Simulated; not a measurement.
A structure of (SnTe)7/(KCl)7 rock salt (110) superlattice on SnTe off equilibrium:

```xyz
28
Lattice="4.5326 0.0000 0.0000 0.0000 6.4100 0.0000 0.0000 0.0000 31.6017" Properties=species:S:1:pos:R:3 pbc="T T T"
Sn     0.0000     0.0000     0.0000
Te     0.0000     3.2050     0.0000
Sn     2.2663     3.2050     2.2663
Te     2.2663     0.0000     2.2663
Sn     0.0000     0.0000     4.5325
Te     0.0000     3.2050     4.5325
Sn     2.2663     3.2050     6.7988
Te     2.2663     0.0000     6.7988
Sn     0.0000     0.0000     9.0651
Te     0.0000     3.2050     9.0651
Sn     2.2663     3.2050    11.3314
Te     2.2663     0.0000    11.3314
Sn     0.0000     0.0000    13.5977
Te     0.0000     3.2050    13.5977
K      2.2663     3.2050    15.8549
Cl     2.2663     0.0000    15.8549
K      0.0000     0.0000    18.1032
Cl     0.0000     3.2050    18.1032
K      2.2663     3.2050    20.3514
Cl     2.2663     0.0000    20.3514
K      0.0000     0.0000    22.5997
Cl     0.0000     3.2050    22.5997
K      2.2663     3.2050    24.8479
Cl     2.2663     0.0000    24.8479
K      0.0000     0.0000    27.0962
Cl     0.0000     3.2050    27.0962
K      2.2663     3.2050    29.3444
Cl     2.2663     0.0000    29.3444
```

Level of theory: PBE (plane waves to 420 eV, PAW). Scalar-relativistic, without spin–orbit coupling. Its k-point mesh 7×5×1, Fermi–Dirac width 0.01 eV.

**Question.** What forces act on the atoms (eV/Å, in the order given), and what is the pressure?

**Answer.** 
```tsv
atom	Fx	Fy	Fz
Sn1	0.000	0.000	0.315
Te2	0.000	0.000	0.889
Sn3	0.000	0.000	-0.329
Te4	0.000	0.000	-0.337
Sn5	0.000	0.000	0.137
Te6	0.000	0.000	0.108
Sn7	0.000	0.000	0.000
Te8	0.000	0.000	0.000
Sn9	0.000	0.000	-0.137
Te10	0.000	0.000	-0.108
Sn11	0.000	0.000	0.329
Te12	0.000	0.000	0.337
Sn13	0.000	0.000	-0.315
Te14	0.000	0.000	-0.889
K15	0.000	0.000	0.713
Cl16	0.000	0.000	-0.045
K17	0.000	0.000	0.021
Cl18	0.000	0.000	0.051
K19	0.000	0.000	-0.006
Cl20	0.000	0.000	-0.011
K21	0.000	0.000	0.000
Cl22	0.000	0.000	0.000
K23	0.000	0.000	0.006
Cl24	0.000	0.000	0.011
K25	0.000	0.000	-0.021
Cl26	0.000	0.000	-0.051
K27	0.000	0.000	-0.713
Cl28	0.000	0.000	0.045
```

Pressure: 0.18 GPa.
